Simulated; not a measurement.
# How far to go with the plane-wave cutoff: MgH2 (Cmm2, 6 atoms in the cell)

```
CELL_PARAMETERS angstrom
      4.53356     0.00000     0.00000
      0.00000     4.53356     0.00000
      0.00000     0.00000     3.02906
ATOMIC_POSITIONS crystal
  Mg 0.00000 0.00000 0.01651
  Mg 0.50000 0.50000 0.50000
  H  0.30400 0.30400 0.00000
  H  0.80400 0.19600 0.50000
  H  0.19600 0.80400 0.50000
  H  0.69600 0.69600 0.00000
```

Method of the run: PBE (plane waves, PAW).

Base settings: basis.ecutwfc = 420 eV; kpoints.mp_grid.grid = 6 6 8; hamiltonian.xc = pbe; hamiltonian.pseudopotentials = {kind: paw} (the program's default PAW files); scf.occupations.method = fermi_dirac; scf.occupations.width = 0.01 eV.

The second cell is the first with its lattice scaled by 0.98.

The mesh stays at the base's, so the ladder's end is converged at best in this setting alone.

The first pressure column holds the program's estimate of the finite-basis (Pulay) stress, which hides part of the cutoff error; the other is without it.

Only quantities that move along the ladder and can be compared are tabulated.

The count of work is k-points × plane waves × bands × iterations; it is no time. 

The starting cell has typed, rounded lattice constants, without a prior relaxation at this level. Its lattice was rescaled by up to half a per cent. One atom was moved a little off its site on purpose.

Steps (basis.ecutwfc): 145 eV; 170 eV; 190 eV; 210 eV; 230 eV; 250 eV; 295 eV; 335 eV; 380 eV; 420 eV; 460 eV; 505 eV; 565 eV; 630 eV; 735 eV; 840 eV; 1010 eV.

What is the coarsest basis.ecutwfc that holds the free energy within 1 meV/atom of the last step, with all finer ones?

460 eV, at 0.31 of the last step's count of work; the step before is off by 1.2 meV/atom.

What is the coarsest basis.ecutwfc that holds the energy of the compressed cell less the first within 0.2 meV/atom of the last step, with all finer ones?

380 eV, at 0.23 of the last step's count of work; the step before is off by 0.22 meV/atom.

What is the coarsest basis.ecutwfc that holds the pressure without the Pulay estimate within 0.2 GPa of the last step, with all finer ones?

420 eV, at 0.27 of the last step's count of work; the step before is off by 0.24 GPa.

```tsv
basis.ecutwfc	free energy less the last step's (meV/atom)	energy of the compressed cell less the first (meV/atom)	pressure (GPa)	pressure without the Pulay estimate (GPa)	largest difference of a force vector from the last step's (eV/Å)	count of work / last
145 eV	6590.79	61.36	-6.43	-424.56	0.244	0.055
170 eV	2297.45	13.13	-2.12	-166.70	0.049	0.069
190 eV	1025.97	2.96	-0.34	-80.57	0.012	0.083
210 eV	466.42	4.29	-0.29	-39.11	0.005	0.097
230 eV	221.00	5.53	-0.41	-19.54	0.001	0.11
250 eV	108.22	4.56	-0.33	-10.04	0.001	0.12
295 eV	24.87	4.25	-0.45	-2.72	0.003	0.16
335 eV	8.30	3.86	-0.58	-1.28	0.002	0.19
380 eV	3.01	3.68	-0.61	-0.86	0.001	0.23
420 eV	1.24	3.66	-0.62	-0.74	0.000	0.27
460 eV	0.50	3.65	-0.62	-0.67	0.000	0.31
505 eV	0.19	3.64	-0.62	-0.64	0.000	0.35
565 eV	0.08	3.64	-0.62	-0.62	0.000	0.43
630 eV	0.06	3.64	-0.62	-0.62	0.000	0.50
735 eV	0.03	3.64	-0.62	-0.62	0.000	0.62
840 eV	0.01	3.64	-0.62	-0.62	0.000	0.75
1010 eV	0.00	3.64	-0.62	-0.62	0.000	1.0
```

The energy difference between the two cells stays within 1 meV/atom of the last step's from 250 eV on, the total only from 460 eV on: much of the error is common to both cells and cancels.

At the lowest cutoff the pressure without the Pulay estimate lies 424 GPa under the last step's, the usual sign of Pulay stress in an incomplete plane-wave basis.

Keys are those of the program.
